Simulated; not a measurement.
Consider Te (space group P3_121, No. 152; made of chains).

```yaml
crystal:
  lattice:
    - [4.62355, 0.00000, 0.00000]
    - [-2.31177, 4.00411, 0.00000]
    - [0.00000, 0.00000, 5.90437]
  atoms:
    - { symbol: Te, position: [0.25344, 0.00000, 0.33333] }
    - { symbol: Te, position: [0.00000, 0.25344, 0.66667] }
    - { symbol: Te, position: [0.74656, 0.74656, 0.00000] }
```

Cartesian axes are those of the cell as printed.

Calculations: Kohn–Sham DFT with the r2SCAN functional, run with PAW and 500 eV plane waves, scalar-relativistic without spin-orbit coupling, earlier PAW set.

Strains are applied to the cell and any free atomic positions relax; under biaxial strain the out-of-plane vector relaxes too.

One change was made to it. Results:

```tsv
quantity	base	after
electron mass (principal values)	0.088, 0.11, 0.11 mₑ (at H)	0.087, 0.11, 0.11 mₑ (at H)
shortest interatomic distance	2.827 Å	2.829 Å
```

Q: Name the change that was made.
A. uniaxial strain ε_zz = +1.05 %
B. biaxial strain +3.38 %, plane normal [001], relaxed out of plane
C. isotropic strain +2.50 %
D. uniaxial strain ε_xx = −4.81 %
E. uniaxial strain ε_xx = −5.39 %

A: A, uniaxial strain ε_zz = +1.05 %. For comparison, the electron mass in the other runs: biaxial strain +3.38 %, plane normal [001], relaxed out of plane gives 0.11, 0.18, 0.18 mₑ (at H); uniaxial strain ε_xx = −4.81 % gives 0.098, 0.14, 0.14 mₑ (off the base's special points); isotropic strain +2.50 % gives 0.096, 0.13, 0.13 mₑ (at H); uniaxial strain ε_xx = −5.39 % gives 0.10, 0.15, 0.16 mₑ (off the base's special points).

With Te present, leaving out spin-orbit coupling can change the band edges. The levels and masses belong to the bands next to the band gap. Masses are band curvatures over ±0.01 Å⁻¹ around the edge. Whether these cells are dynamically stable was not tested. No dispersion term is included, though the crystal is made of layers, chains or molecules, so its spacings can come out too wide. k-point labels follow each cell's own Brillouin zone.
